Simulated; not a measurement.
Band offsets of ZnSe less BeTe at a (001) junction, both in the zinc blende type on the lattice of BeTe, with a Be plane between Te and Se at both interfaces, from a 6/6 superlattice relaxed at PBE. Every level ran on that geometry; hybrids on coarser meshes.

Methods: PBE (plane waves to 420 eV, PAW); HSE06 (plane waves to 420 eV, PAW). Geometries and values that name no level are of the first. Spin–orbit coupling is left out; with elements this heavy it can move edges by tenths of an eV. Its k-point mesh 6×6×1, Fermi–Dirac width 0.01 eV. HSE06 ran on meshes of its own (5×5×4, 4×4×1); its edges and gaps are taken over the mesh and over extra points off it, mostly where PBE has its edges.

```json
[
 {"level": "PBE", "valence offset (eV)": "-0.48", "conduction offset (eV)": "-1.34", "alignment": "type II"},
 {"level": "HSE06 edges, PBE line-up", "valence offset (eV)": "(withheld)", "conduction offset (eV)": "(withheld)", "alignment": "(withheld)"},
 {"level": "HSE06", "valence offset (eV)": "(withheld)", "conduction offset (eV)": "(withheld)", "alignment": "–"}
]
```

### Question
Some entries are withheld; supply them.

### Answer

- HSE06 edges, PBE line-up, valence offset (eV): -0.66
- HSE06 edges, PBE line-up, conduction offset (eV): -1.09
- HSE06 edges, PBE line-up, alignment: type II
- HSE06, valence offset (eV): -0.70
- HSE06, conduction offset (eV): -1.13

Against the last row, PBE's valence offset differs by +0.22 eV and its conduction offset by -0.21 eV (PBE less that row).
